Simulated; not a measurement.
**One structure in several materials: [001] wire, 2 by 4 atomic columns, bare {100} faces**

These are PBE (plane waves to 420 eV, PAW) values and carry that method's errors.

Model cells with vacuum, each cut from its own PBE crystal and relaxed in the symmetry of the start. Spin was allowed only where a name says so.

Scalar-relativistic, no spin-orbit coupling.

```tsv
material	gap (eV)
LiH (rock salt)	2.52
NaCl (rock salt)	5.16
KBr (rock salt)	?
KCl (rock salt)	4.93
LiCl (rock salt)	5.99
CaO (rock salt)	2.44
MgO (rock salt)	?
LiF (rock salt)	6.87
NaF (rock salt)	5.57
```

### Question
Some entries are withheld; supply them.

### Answer

- KBr (rock salt), gap (eV): 4.48
- MgO (rock salt), gap (eV): 3.46
